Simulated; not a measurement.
Start from InAs in the zinc blende structure (space group F-43m, No. 216; a = 6.110 Å). Axes: x, y, z lie along the cube axes.

Calculations: r2SCAN, spin-orbit coupling left out.

For the base:

```
Property           Result
---------------  --------
Volume per atom  28.51 Å³
Band gap          0.08 eV
Pressure          0.0 GPa
```

The change: tensile biaxial strain of 1.25 % in the plane normal to [111], as in epitaxy on a mismatched substrate; the out-of-plane cell vector and the atoms relax.

Problem. Estimate the effect on the volume per atom, band gap, energy relative to the base and pressure.

Solution. The volume per atom increases by 0.50 Å³ to 29.01 Å³; the band gap goes from 0.08 eV to zero; the energy goes up by 3.3 meV/atom; the pressure (mean of the normal stresses, compression positive) goes from zero to -1.0 GPa.

No phonon test of stability was made. The final runs are not spin-polarised. Gaps under 0.05 eV, about the width of the smearing, are given as zero. A zero or small gap of InAs can be the functional's error rather than a property of the material.
